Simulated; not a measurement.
**The (20-21) surface of trigonal Te in its 1x1 cell, outermost plane spacing 0.94 Å in the ideal cut**

Method: PBE with D3(BJ) dispersion (plane waves to 420 eV, PAW).

Set-up: 17 atoms, 9.9 Å thick at the start (thin: gaps and levels are the slab's own); mesh 9x3x1; 0.1 eV smearing; dipole correction on; all atoms relaxed; no symmetry held; no spin, no spin-orbit, no U.

```
Property                                                     Result
-----------------------------------  ------------------------------
surface energy (mean of both faces)                       27 meV/Å²
surface energy before relaxation                          0.73 J/m²
work function of the top face                               4.72 eV
energy released by relaxation                               2.10 eV
cost                                 around 60 core-minutes (rough)
```
